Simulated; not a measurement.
Start of a relaxation of (Ba,Pb)ZrO3 alloy cell BaPbZr2O6 (perovskite start), prepared with a machine-learned potential:

```
CELL_PARAMETERS angstrom
      4.25104     4.27600     0.00050
     -4.22944     4.25439     0.00491
     -0.00442     0.00545     8.45171
ATOMIC_POSITIONS crystal
  Pb 0.08119 0.98369 0.98228
  Ba 0.00502 0.99524 0.49730
  Pb 0.55567 0.53602 0.02828
  Ba 0.50254 0.50529 0.50343
  Zr 0.50538 0.00628 0.24987
  Zr 0.51287 0.00168 0.74737
  Zr 0.00909 0.49567 0.24819
  Zr 0.99996 0.49624 0.75071
  O  0.48982 0.96402 0.99783
  O  0.47253 0.00905 0.49735
  O  0.95095 0.52183 0.99848
  O  0.01816 0.48313 0.49732
  O  0.24908 0.73922 0.24685
  O  0.24153 0.74644 0.75194
  O  0.72719 0.26442 0.25348
  O  0.73330 0.25817 0.73721
  O  0.22853 0.22986 0.22724
  O  0.22646 0.22764 0.76844
  O  0.73854 0.74401 0.25976
  O  0.74807 0.75172 0.72259
```

Method: PBE (plane waves to 420 eV, PAW). Spin–orbit coupling is left out. Its k-point mesh 4×4×3, Fermi–Dirac width 0.01 eV.

Held fixed: nothing of the cell; free forces relaxed under 0.03 eV/Å.

Task: What does it relax into, and how much energy is released?

Result: The energy falls by 0.145 eV, and the end has space group Pmc2_1.

```
CELL_PARAMETERS angstrom
      4.24015     4.24084     0.00002
     -4.21628     4.21710     0.00022
     -0.00025     0.00030     8.39329
ATOMIC_POSITIONS crystal
  Pb 0.06358 0.02585 0.99831
  Ba 0.01179 0.99987 0.49829
  Pb 0.56373 0.47042 0.99830
  Ba 0.51182 0.49608 0.49831
  Zr 0.50812 0.99213 0.24832
  Zr 0.50812 0.99213 0.74827
  Zr 0.00816 0.50391 0.24833
  Zr 0.00815 0.50389 0.74825
  O  0.46717 0.97450 0.99829
  O  0.49098 0.03582 0.49829
  O  0.96731 0.52126 0.99830
  O  0.99084 0.46017 0.49830
  O  0.25305 0.73944 0.27195
  O  0.25306 0.73944 0.72466
  O  0.72098 0.26805 0.23080
  O  0.72097 0.26805 0.76580
  O  0.22096 0.22784 0.23089
  O  0.22098 0.22785 0.76569
  O  0.75304 0.75644 0.27179
  O  0.75306 0.75647 0.72478
```
